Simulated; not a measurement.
Structure of liquid or glassy (it is in mid-quench) In15Ga15Zn15O60 (periodic cell): The frame is taken from the quench, at a set temperature of 1667 K (mean kinetic temperature of the ramp that ends there 1776 K), run with the CHGNet potential and a short-range wall. O atoms were pushed apart under 1.9 Å during the dynamics, to hinder bonds among them. The volume is set by the preparation, not predicted. It is a model cell: composition and starting density were chosen by hand, and all elements were melted together. Levels lie close to the Fermi energy in this frame, and no moments were tried. The stretch lasted under a few ps.

```yaml
crystal:
  lattice:
    - [11.14320, 0.00000, 0.00000]
    - [0.00000, 11.14320, 0.00000]
    - [0.00000, 0.00000, 11.14320]
  atoms:
    - { symbol: In, position: [0.10933, 0.35809, 0.48377] }
    - { symbol: In, position: [0.33182, 0.86369, 0.75924] }
    - { symbol: In, position: [0.51974, 0.17379, 0.50450] }
    - { symbol: In, position: [0.09195, 0.85914, 0.88141] }
    - { symbol: In, position: [0.53011, 0.95277, 0.04897] }
    - { symbol: In, position: [0.00026, 0.79822, 0.56385] }
    - { symbol: In, position: [0.49537, 0.67202, 0.27403] }
    - { symbol: In, position: [0.98071, 0.34505, 0.12616] }
    - { symbol: In, position: [0.27720, 0.78571, 0.05526] }
    - { symbol: In, position: [0.26159, 0.22138, 0.19747] }
    - { symbol: In, position: [0.22731, 0.51531, 0.17525] }
    - { symbol: In, position: [0.88557, 0.12556, 0.89807] }
    - { symbol: In, position: [0.56126, 0.07554, 0.79214] }
    - { symbol: In, position: [0.95407, 0.70225, 0.22449] }
    - { symbol: In, position: [0.50677, 0.63597, 0.76968] }
    - { symbol: Ga, position: [0.77967, 0.49354, 0.16502] }
    - { symbol: Ga, position: [0.61890, 0.68475, 0.97725] }
    - { symbol: Ga, position: [0.77288, 0.82045, 0.84382] }
    - { symbol: Ga, position: [0.08415, 0.09349, 0.66998] }
    - { symbol: Ga, position: [0.78846, 0.05190, 0.61929] }
    - { symbol: Ga, position: [0.58714, 0.33798, 0.73285] }
    - { symbol: Ga, position: [0.89776, 0.55432, 0.45166] }
    - { symbol: Ga, position: [0.87198, 0.33229, 0.66560] }
    - { symbol: Ga, position: [0.16673, 0.64354, 0.44206] }
    - { symbol: Ga, position: [0.65351, 0.25370, 0.03075] }
    - { symbol: Ga, position: [0.81663, 0.29742, 0.37765] }
    - { symbol: Ga, position: [0.80296, 0.87323, 0.11077] }
    - { symbol: Ga, position: [0.19182, 0.34481, 0.95543] }
    - { symbol: Ga, position: [0.27012, 0.29725, 0.70910] }
    - { symbol: Ga, position: [0.20801, 0.97511, 0.45355] }
    - { symbol: Zn, position: [0.80570, 0.58053, 0.78976] }
    - { symbol: Zn, position: [0.53218, 0.28959, 0.27249] }
    - { symbol: Zn, position: [0.15330, 0.54788, 0.70299] }
    - { symbol: Zn, position: [0.42708, 0.17861, 0.96439] }
    - { symbol: Zn, position: [0.90676, 0.05974, 0.29540] }
    - { symbol: Zn, position: [0.44052, 0.02101, 0.28921] }
    - { symbol: Zn, position: [0.69651, 0.95940, 0.38940] }
    - { symbol: Zn, position: [0.36432, 0.43072, 0.44137] }
    - { symbol: Zn, position: [0.01171, 0.63093, 0.99561] }
    - { symbol: Zn, position: [0.47335, 0.46330, 0.99271] }
    - { symbol: Zn, position: [0.71855, 0.75759, 0.57883] }
    - { symbol: Zn, position: [0.13197, 0.07222, 0.92766] }
    - { symbol: Zn, position: [0.09413, 0.91651, 0.18611] }
    - { symbol: Zn, position: [0.47015, 0.84545, 0.54367] }
    - { symbol: Zn, position: [0.63132, 0.50811, 0.50082] }
    - { symbol: O, position: [0.91513, 0.23479, 0.25429] }
    - { symbol: O, position: [0.92952, 0.93906, 0.92993] }
    - { symbol: O, position: [0.55291, 0.48275, 0.67714] }
    - { symbol: O, position: [0.29763, 0.56840, 0.33479] }
    - { symbol: O, position: [0.16612, 0.80572, 0.42231] }
    - { symbol: O, position: [0.86662, 0.46796, 0.31282] }
    - { symbol: O, position: [0.37054, 0.99380, 0.51407] }
    - { symbol: O, position: [0.05984, 0.16640, 0.82846] }
    - { symbol: O, position: [0.21402, 0.42027, 0.79973] }
    - { symbol: O, position: [0.21119, 0.97376, 0.02608] }
    - { symbol: O, position: [0.87400, 0.72351, 0.40711] }
    - { symbol: O, position: [0.87101, 0.73598, 0.06860] }
    - { symbol: O, position: [0.90402, 0.70298, 0.86557] }
    - { symbol: O, position: [0.45088, 0.75623, 0.90182] }
    - { symbol: O, position: [0.94161, 0.98823, 0.13632] }
    - { symbol: O, position: [0.65548, 0.76276, 0.74752] }
    - { symbol: O, position: [0.09048, 0.97474, 0.54736] }
    - { symbol: O, position: [0.64839, 0.56890, 0.85755] }
    - { symbol: O, position: [0.68762, 0.84041, 0.97939] }
    - { symbol: O, position: [0.41448, 0.01789, 0.85510] }
    - { symbol: O, position: [0.28074, 0.22842, 0.88333] }
    - { symbol: O, position: [0.91335, 0.49713, 0.06726] }
    - { symbol: O, position: [0.40090, 0.73653, 0.63631] }
    - { symbol: O, position: [0.54007, 0.33232, 0.92416] }
    - { symbol: O, position: [0.19274, 0.19120, 0.57337] }
    - { symbol: O, position: [0.43409, 0.82727, 0.18205] }
    - { symbol: O, position: [0.23776, 0.01937, 0.29539] }
    - { symbol: O, position: [0.91095, 0.45159, 0.75557] }
    - { symbol: O, position: [0.38055, 0.24151, 0.38932] }
    - { symbol: O, position: [0.76731, 0.98708, 0.81390] }
    - { symbol: O, position: [0.78714, 0.58058, 0.57373] }
    - { symbol: O, position: [0.92878, 0.33003, 0.49345] }
    - { symbol: O, position: [0.82169, 0.05599, 0.44141] }
    - { symbol: O, position: [0.19739, 0.70623, 0.90267] }
    - { symbol: O, position: [0.91629, 0.14136, 0.66549] }
    - { symbol: O, position: [0.17290, 0.35495, 0.28480] }
    - { symbol: O, position: [0.68946, 0.34504, 0.48381] }
    - { symbol: O, position: [0.62416, 0.08976, 0.98956] }
    - { symbol: O, position: [0.12690, 0.50019, 0.02165] }
    - { symbol: O, position: [0.40900, 0.61239, 0.08532] }
    - { symbol: O, position: [0.10384, 0.23360, 0.06545] }
    - { symbol: O, position: [0.58690, 0.79309, 0.43287] }
    - { symbol: O, position: [0.84452, 0.88074, 0.62106] }
    - { symbol: O, position: [0.29052, 0.38925, 0.57883] }
    - { symbol: O, position: [0.06116, 0.56072, 0.32239] }
    - { symbol: O, position: [0.07190, 0.55750, 0.53154] }
    - { symbol: O, position: [0.68523, 0.92780, 0.21487] }
    - { symbol: O, position: [0.11697, 0.71745, 0.67682] }
    - { symbol: O, position: [0.31947, 0.38027, 0.07463] }
    - { symbol: O, position: [0.53851, 0.48820, 0.36251] }
    - { symbol: O, position: [0.57180, 0.10718, 0.32811] }
    - { symbol: O, position: [0.11138, 0.74698, 0.14492] }
    - { symbol: O, position: [0.18404, 0.95976, 0.75578] }
    - { symbol: O, position: [0.66400, 0.63945, 0.13892] }
    - { symbol: O, position: [0.73301, 0.24966, 0.72728] }
    - { symbol: O, position: [0.61678, 0.36194, 0.15257] }
    - { symbol: O, position: [0.62800, 0.01854, 0.58896] }
    - { symbol: O, position: [0.81744, 0.26723, 0.99766] }
    - { symbol: O, position: [0.45349, 0.11306, 0.13540] }
    - { symbol: O, position: [0.48344, 0.21498, 0.69504] }
```

All values below come from PBE, scalar-relativistic without spin-orbit coupling (plane waves to 420 eV, PAW). Sampling: the zone centre alone; Fermi-Dirac width 0.1 eV; no spin polarisation. One k-point is coarse where levels lie close to the Fermi energy, as here: forces can move by some tenths of an eV/Å on a denser mesh.

Question: What static pressure (without the ions' kinetic part) does the frame have on this sampling and cutoff?

Answer: 2.41 GPa

Question: Which atoms bear the largest forces, and how large is the r.m.s. force component?

Answer: In13 (6.04 eV/Å along [0.90, -0.15, -0.40]), Ga24 (4.90 eV/Å along [0.44, 0.22, -0.87]), Ga30 (4.79 eV/Å along [0.91, -0.07, -0.40]), O62 (4.66 eV/Å along [-0.87, 0.12, 0.48]), O91 (4.52 eV/Å along [-0.36, -0.72, 0.59]), In14 (4.49 eV/Å along [0.02, -0.41, 0.91]), Ga18 (4.18 eV/Å along [0.79, 0.41, -0.46]), O63 (3.76 eV/Å along [0.23, -0.23, 0.95]). The r.m.s. component is 1.39 eV/Å.
